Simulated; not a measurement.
Step 5 of the relaxation of Ca vacancy + Al on the Ca site + Al on the Ca site in rock-salt CaO, charge 0: positions (Å) and forces (eV/Å). The numbers are results of PBE, PAW (plane waves to 420 eV), not measurements. 2×2×2 shifted k-points, no spin polarisation. The relaxation began from host sites, with small random moves.

```
63
Lattice="9.6625 0.0000 0.0000 0.0000 9.6625 0.0000 0.0000 0.0000 9.6625" Properties=species:S:1:pos:R:3:forces:R:3 pbc="T T T"
Al     0.0282     2.3065     2.3632    0.0734   -0.4555   -0.1009
Al     2.2791     0.0244     2.3892   -0.5791   -0.0988    0.0132
Ca     2.2996     2.3205     0.1121   -0.0542    0.0272    0.0201
O      0.2684     0.2382     2.4763    0.0570    0.2134    0.0197
O      0.0303     2.4984     0.4611   -0.0707    0.2264   -0.1241
O      2.4974     0.0262     0.5335    0.2166   -0.0181   -0.3746
O      2.1609     2.2832     2.4288    0.1611    0.0869    0.1101
Ca     0.0090     0.0088     4.7473   -0.1027   -0.0496   -0.0464
Ca     0.0026     2.3447     7.2701   -0.0490    0.0501    0.0916
Ca     2.3294     0.0069     7.3502   -0.0402   -0.0392    0.1622
Ca     2.3712     2.3916     4.7630    0.0209    0.0747   -0.0752
O      0.0400     0.0415     7.0311    0.1477    0.0404   -0.1208
O      0.0237     2.4160     4.5010    0.0113    0.0314   -0.0051
O      2.4205     0.0225     4.3288    0.0695    0.0199    0.2616
O      2.3544     2.3596     7.2652    0.0142   -0.1120   -0.0431
Ca    -0.0010     4.7950     0.0386    0.0421    0.0719    0.0282
Ca     0.0134     7.3682     2.3016    0.0283    0.0242    0.0272
Ca     2.3669     4.8141     2.3993   -0.0490   -0.0237    0.0044
Ca     2.3398     7.3361     0.0502   -0.0763   -0.0492    0.0518
O      0.0494     4.6987     2.4321   -0.0944    0.0990    0.0857
O     -0.0066     7.0818     0.0049    0.0087   -0.1680   -0.0516
O      2.4147     4.8279     0.0398    0.0329   -0.0170   -0.0522
O      2.3511     7.5106     2.4086    0.0895    0.0659    0.0889
Ca    -0.0007     4.8210     4.7894    0.0454    0.1126   -0.0854
Ca    -0.0086     7.2943     7.2938   -0.0335    0.0153    0.0776
Ca     2.4007     4.8292     7.2663   -0.0417    0.0244    0.0627
Ca     2.3960     7.2988     4.7968   -0.0698   -0.1456   -0.1652
O      0.0094     4.7508     7.2286   -0.0092   -0.0663   -0.0323
O      0.0001     7.2473     4.7689    0.0263    0.0204    0.0503
O      2.4162     4.8461     4.7956   -0.0035   -0.0557    0.0600
O      2.3843     7.3141     7.2566    0.0374    0.1248   -0.0520
Ca     4.7880     0.0091     0.0572    0.1205   -0.0278    0.0200
Ca     4.7713     2.3814     2.3995   -0.2314   -0.0094    0.0032
Ca     7.3741     0.0153     2.3042    0.1207   -0.0226    0.0108
Ca     7.3476     2.3388     0.0380    0.1131   -0.0358   -0.0067
O      4.6749     0.0561     2.4293    0.3023    0.0539    0.0880
O      4.8104     2.4209     0.0483    0.0547   -0.0078    0.0293
O      7.0763     0.0036     0.0094   -0.2189    0.0313   -0.0131
O      7.6916     2.3548     2.4175   -0.2093    0.0421    0.0952
Ca     4.8100     0.0085     4.7809    0.1328   -0.0112   -0.0978
Ca     4.8189     2.4003     7.2675    0.0243    0.0196    0.0489
Ca     7.2902    -0.0041     7.2948    0.0562   -0.0226    0.0810
Ca     7.2968     2.3973     4.7997   -0.0124   -0.0333   -0.0753
O      4.7350     0.0171     7.2328   -0.1499    0.0108   -0.0421
O      4.8277     2.4205     4.7885    0.0084   -0.0339   -0.0222
O      7.2339     0.0037     4.7638    0.0058    0.0622    0.0137
O      7.3078     2.3900     7.2493   -0.0098    0.0099   -0.0166
Ca     4.8203     4.8215     0.0112   -0.0189    0.0558   -0.0015
Ca     4.8051     7.3150     2.3927   -0.0012   -0.0264   -0.0009
Ca     7.3203     4.8159     2.3936    0.0281    0.0573   -0.0071
Ca     7.2806     7.2856    -0.0188    0.0757    0.0732    0.0409
O      4.7971     4.8043     2.4197    0.0769   -0.0917    0.0074
O      4.7950     7.2437     0.0065   -0.0118   -0.0047   -0.0229
O      7.2357     4.8041     0.0052   -0.0403   -0.0622    0.0149
O      7.2882     7.2924     2.3905   -0.0523   -0.0333    0.0214
Ca     4.8311     4.8346     4.8212   -0.0249    0.0419   -0.0405
Ca     4.8131     7.2661     7.2555    0.0227   -0.0215    0.0566
Ca     7.2521     4.8235     7.2545    0.0321    0.0040    0.0479
Ca     7.2547     7.2631     4.8208    0.0366    0.0234   -0.1001
O      4.8103     4.8175     7.2402    0.0088   -0.0223   -0.0203
O      4.8153     7.2569     4.8098   -0.0364    0.0305    0.0423
O      7.2442     4.8249     4.8109    0.0108   -0.0673   -0.0019
O      7.2496     7.2605     7.2400   -0.0218   -0.0115   -0.0387
```

The cell's energy here lies 0.47 eV above the relaxed end, reached after 12 steps.
